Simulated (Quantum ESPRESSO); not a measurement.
A working Quantum ESPRESSO input for a (110) slab of Ti (cut from a parent of space group no. 194; 12 atoms in the cell) (DFT, PBE, plane waves, GBRV 1.5 ultrasoft (PBE) pseudopotentials):

```fortran
&CONTROL
 calculation = 'scf',
 prefix = 'run',
 outdir = './work',
 pseudo_dir = './',
 tprnfor = .true.,
 tstress = .true.,
/
&SYSTEM
 ibrav = 0,
 nat = 12,
 ntyp = 1,
 ecutwfc = 50,
 ecutrho = 400,
 occupations = 'smearing',
 smearing = 'fermi-dirac',
 degauss = 0.0036749,
/
&ELECTRONS
 conv_thr = 1.0d-10,
 mixing_beta = 0.3,
/
ATOMIC_SPECIES
Ti    47.8670  ti_pbe_v1.4.uspp.F.UPF
ATOMIC_POSITIONS {crystal}
Ti    0.7500000000    0.7450980000    0.3280330000
Ti    0.2500000000    0.0784310000    0.3280330000
Ti    0.7500000000    0.2450980000    0.3968220000
Ti    0.2500000000    0.5784310000    0.3968220000
Ti    0.7500000000    0.7450980000    0.4656060000
Ti    0.2500000000    0.0784310000    0.4656060000
Ti    0.7500000000    0.2450980000    0.5343940000
Ti    0.2500000000    0.5784310000    0.5343940000
Ti    0.7500000000    0.7450980000    0.6031830000
Ti    0.2500000000    0.0784310000    0.6031830000
Ti    0.7500000000    0.2450980000    0.6719670000
Ti    0.2500000000    0.5784310000    0.6719670000
K_POINTS {automatic}
4 4 1  0 0 0
CELL_PARAMETERS {angstrom}
   4.6840200000     0.0000000000     0.0000000000
   0.0000000000     5.1321230000     0.0000000000
   0.0000000000     0.0000000000    21.3393000000
```

The run converged in 32 iterations: free energy E − TS -19463.7351 eV; Fermi level (on the code's own zero) 3.65 eV; pressure averaged over the cell with its vacuum -2.86 GPa; largest force (vector length) 1.077 eV/Å. Each of these slips is then made, one at a time:

(1)
```diff
- ntyp = 1,
+ ntyp = 2,
```

(2)
```diff
- degauss = 0.0036749,
+ degauss = 0.05,
```

(3)
```diff
+ input_dft = 'scan',
```

Question: Predict the outcome of each change.

Answer: 
(1) A species count that does not match the list of species. The program stopped before any SCF iteration.
```
Error in routine  card_atomic_species (5010):
cannot read atomic specie from: ATOMIC_POSITIONS {crystal}
```

(2) An energy in the wrong unit. The run converged in 31 iterations without an error; against the sound input the free energy falls by 1.16 eV/atom and the largest force goes from 1.077 to 0.462 eV/Å. The full log also holds: “c_bands:  2 eigenvalues not converged”.

(3) A functional that needs a library missing from this build. The program stopped before any SCF iteration.
```
Error in routine set_dft_from_name (2):
libxc needed for this functional
```

The starting cell comes from a database of computed structures (which also holds hypothetical and non-ambient phases and stackings), without a prior relaxation at this level. The slab is cut from that crystal, and its faces are unrelaxed. Its lattice was rescaled in the plane by a random factor within 2.5 % of one. Spin polarisation is off. In the base run, forces exceed 1 eV/Å. Without a gap this mesh is coarse (it stands for a supercell whose shortest in-plane vector is 19 Å).

Left out of this page: 4 runs of the series outside the window shown, repeating another row's setting, or not comparable.
